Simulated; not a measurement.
# (InSb)7/(ZnTe)7 zinc blende (110) superlattice on AlSb (the substrate's cell is 0.1 % off cubic on its mesh, so the two in-plane strains differ)

A (110) superlattice of 7 layers of InSb and 7 of ZnTe (both in the zinc blende type), in-plane lattice that of AlSb; the cell holds In7Sb7Zn7Te7; the substrate's cell, relaxed on its own mesh, departs from cubic by 0.1 %.

Level of theory: PBE (plane waves to 420 eV, PAW). Spin–orbit coupling is left out; with elements this heavy it can move edges by tenths of an eV. Its k-point mesh 7×5×1, Fermi–Dirac width 0.01 eV.

- period: 32.49 Å
- in-plane lattice vector: 4.404 Å
- strain of bulk InSb held on this lattice, in plane and along the normal: -6.16 and -6.27 %, then +5.68 %
- PBE gap of the superlattice over the mesh and listed points off it: under 0.05 eV, a closing that PBE's small gaps can cause

```
CELL_PARAMETERS angstrom
      4.40354     0.00000     0.00000
      0.00000     6.21988     0.00000
      0.00000     0.00000    32.49365
ATOMIC_POSITIONS crystal
  In 0.00000 0.99707 0.00173
  Sb 0.50000 0.26887 0.99651
  In 0.50000 0.47979 0.07377
  Sb 0.00000 0.75479 0.07560
  In 0.00000 0.98551 0.15108
  Sb 0.50000 0.25918 0.15059
  In 0.50000 0.48408 0.22684
  Sb 0.00000 0.75785 0.22684
  In 0.00000 0.98551 0.30260
  Sb 0.50000 0.25918 0.30309
  In 0.50000 0.47979 0.37992
  Sb 0.00000 0.75479 0.37808
  In 0.00000 0.99707 0.45196
  Sb 0.50000 0.26887 0.45718
  Zn 0.50000 0.49948 0.52531
  Te 0.00000 0.74584 0.52729
  Zn 0.00000 0.00595 0.59335
  Te 0.50000 0.25156 0.59292
  Zn 0.50000 0.50306 0.65992
  Te 0.00000 0.75097 0.65988
  Zn 0.00000 0.00295 0.72684
  Te 0.50000 0.25103 0.72684
  Zn 0.50000 0.50306 0.79377
  Te 0.00000 0.75097 0.79380
  Zn 0.00000 0.00595 0.86034
  Te 0.50000 0.25156 0.86077
  Zn 0.50000 0.49948 0.92838
  Te 0.00000 0.74584 0.92640
```
